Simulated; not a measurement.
Seebeck coefficient (μV/K, mean over directions) of n-type SrO (Fm-3m) against carrier density, the program with PBEsol, rigid bands. Computed gap 3.20 eV; densities at which minority carriers matter at this gap, or further valleys turn the trend, are left out. Conductivity mass 0.51 mₑ (harmonic mean over directions), N_c = 3.4e19 cm⁻³ at 300 K.

```
electron density  300 K  500 K
----------------  -----  -----
1e16 cm⁻³             ?      ?
1e17 cm⁻³          -713   -780
1e18 cm⁻³          -515      ?
3e18 cm⁻³          -421   -487
1e19 cm⁻³          -319   -384
3e19 cm⁻³          -229   -291
1e20 cm⁻³          -139   -195
3e20 cm⁻³           -77   -118
1e21 cm⁻³           -36    -59
```

### Question
Complete the blanks.

### Answer

- 1e16 cm⁻³, 300 K: -912
- 1e16 cm⁻³, 500 K: -978
- 1e18 cm⁻³, 500 K: -581

Rigid bands with a gap fixed in temperature, one relaxation time for all states, no polarons or phonon drag, and whether or not such doping can be reached. Spin-orbit coupling is left out.
